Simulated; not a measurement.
# CsPbCl3: response to strain

Start from CsPbCl₃ in the cubic perovskite structure (space group Pm-3m, No. 221).

```
CsPbCl3
1.0
    5.52086     0.00000     0.00000
    0.00000     5.52086     0.00000
    0.00000     0.00000     5.52086
Cs Pb Cl
1 1 3
Cartesian
  0.00000   0.00000   0.00000
  2.76043   2.76043   2.76043
  2.76043   0.00000   2.76043
  0.00000   2.76043   2.76043
  2.76043   2.76043   0.00000
```

Cartesian axes are those of the cell as printed.

Strains are applied to the cell and any free atomic positions relax; under biaxial strain the out-of-plane vector relaxes too.

All numbers come from LDA, spin-orbit coupling left out.

Notes on the quantities. energy relative to the base: free energy F.

| biaxial strain, plane normal [111], relaxed out of plane (%) | energy relative to the base (meV/atom) |
|---|---|
| -2.5 | 2.8 |
| -2 | ? |
| -1.5 | 1.0 |
| -1 | 0.4 |
| -0.5 | 0.1 |
| 0 | 0.0 |

Fit ΔE = Aε² + Bε³ (ε in %) to the rows shown and predict the withheld row.

Least squares on the printed values gives A = 0.416 and B = -0.013 meV/atom (largest residual 0.0 meV/atom); this predicts 1.8 meV/atom, and the run gives 1.8 meV/atom, in agreement.

Whether these cells are dynamically stable was not tested. Many cubic perovskites are stable only at high temperature; tilts and polar distortions were not tested. This is not the structure that CsPbCl3 has at room temperature and ambient pressure.
